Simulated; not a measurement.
**A computed series for TiB2: response to strain**

Take TiB₂ (space group P6/mmm, No. 191; a = 3.017 Å, c = 3.185 Å) as the base.

Strains are applied to the cell and any free atomic positions relax.

The values are results of PBEsol, no spin-orbit coupling, not measurements.

Candidates:
(a) isotropic strain +1.00 %
(b) isotropic strain −1.50 %
(c) isotropic strain +2.00 %
(d) isotropic strain +1.50 %
(e) isotropic strain −2.50 %

Notes on the quantities. energy relative to the base: free energy F.

### Question
Order them by energy relative to the base, lowest first.

### Answer
(a) isotropic strain +1.00 % (+6.1 meV/atom), (d) isotropic strain +1.50 % (+14 meV/atom), (b) isotropic strain −1.50 % (+15 meV/atom), (c) isotropic strain +2.00 % (+24 meV/atom), (e) isotropic strain −2.50 % (+42 meV/atom)

TiB₂ is metallic at all these strains, and every cell was solved on the same 13 × 13 × 10 k-mesh. No phonon test of stability was made. The final runs are not spin-polarised.
